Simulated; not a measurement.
Related cells compared by their work function (top / bottom face where they differ).

Cell A: a slab of Ru (hcp, P6₃/mmc) cut along (0001), 21 atoms, hexagonal cell of 5.44 Å (25.7 Å²), symmetry P3m1 within 0.02 Å, 10.4 Å thick under 16 Å of vacuum, in-plane vectors held at the crystal's; planes from bottom to top: Ru4 × 5 | Cl; added, foreign or displaced atoms, above the top plane: Cl bound to 3 Ru at 2.50 Å; spin state with PBE: run without spin, k-point mesh 10×10×1.
```yaml
crystal:
  lattice:
    - [5.44359, 0.00000, 0.00000]
    - [2.72180, 4.71429, 0.00000]
    - [0.00000, 0.00000, 26.52744]
  atoms:
    - { symbol: Ru, position: [0.00002, 0.00002, 0.30484] }
    - { symbol: Ru, position: [0.49995, 0.00002, 0.30484] }
    - { symbol: Ru, position: [0.00002, 0.49995, 0.30484] }
    - { symbol: Ru, position: [0.50000, 0.50000, 0.30520] }
    - { symbol: Ru, position: [0.83369, 0.33315, 0.38273] }
    - { symbol: Ru, position: [0.33315, 0.33315, 0.38273] }
    - { symbol: Ru, position: [0.83333, 0.83333, 0.38266] }
    - { symbol: Ru, position: [0.33315, 0.83369, 0.38273] }
    - { symbol: Ru, position: [0.99935, 0.99935, 0.46409] }
    - { symbol: Ru, position: [0.50131, 0.99935, 0.46409] }
    - { symbol: Ru, position: [0.99935, 0.50131, 0.46409] }
    - { symbol: Ru, position: [0.50000, 0.50000, 0.46445] }
    - { symbol: Ru, position: [0.83195, 0.33402, 0.54577] }
    - { symbol: Ru, position: [0.33402, 0.33402, 0.54577] }
    - { symbol: Ru, position: [0.83333, 0.83333, 0.54663] }
    - { symbol: Ru, position: [0.33402, 0.83195, 0.54577] }
    - { symbol: Ru, position: [0.00191, 0.00191, 0.62383] }
    - { symbol: Ru, position: [0.49618, 0.00191, 0.62383] }
    - { symbol: Ru, position: [0.00191, 0.49618, 0.62383] }
    - { symbol: Ru, position: [0.50000, 0.50000, 0.62288] }
    - { symbol: Cl, position: [0.16667, 0.16667, 0.69762] }
```

Cell B: a slab of Ru (hcp, P6₃/mmc) cut along (0001), 6 atoms, hexagonal cell of 2.72 Å (6.4 Å²), symmetry P3m1 within 0.02 Å, 10.5 Å thick under 16 Å of vacuum, in-plane vectors held at the crystal's; planes from bottom to top: Ru × 5 | Cl; added, foreign or displaced atoms, above the top plane: Cl bound to 3 Ru at 2.53 Å; spin state with PBE: run without spin, k-point mesh 20×20×1.
```
Ru5Cl
1.0
    2.72180     0.00000     0.00000
    1.36090     2.35714     0.00000
    0.00000     0.00000    26.52744
Ru Cl
5 1
Cartesian
  0.00000   0.00000   8.08647
  2.72180   1.57143  10.14256
  0.00000   0.00000  12.30298
  2.72180   1.57143  14.47314
  0.00000   0.00000  16.56039
  1.36090   0.78571  18.53740
```

Plane-wave PAW calculations with the program, its PAW set soft_1, cutoff 420 eV, 500 eV for r2SCAN. The structures are at rest with PBE, within the held lattices; other levels are single points on them. Neutral cells; Fermi-Dirac smearing of at most 0.10 eV in the solids, energies taken to zero width. The lattices are those relaxed with PBE, so at other levels the solids can be strained, which adds to the spread. Larger cells are relaxed from a start prepared with the learned potential CHGNet till forces fall under 0.03 eV/Å, which some starts already meet. The structures are the rest points that the relaxations reached, not proven lowest. No Hubbard U is applied. Values are for these cell sizes. Spin-orbit coupling is left out. A dispersion term ran beside these levels; it doesn't touch the electrons. Vacuum level less Fermi level; the slabs are metallic.

Task: Give the work function (top / bottom face where they differ) (eV) at the level PBE, cell by cell.

Result: 
```
system          PBE
------  -----------
A       4.84 / 4.98
B       4.75 / 4.96
```

With PBE the top face's value of A exceeds that of B by 0.09 eV.

Task: And at the other levels?

Result: 
| cell | r2SCAN |
|---|---|
| A | 4.93 / 4.99 |
| B | 4.94 / 4.96 |

With r2SCAN the top face's value differs by no more than 0.01 eV between the cells.
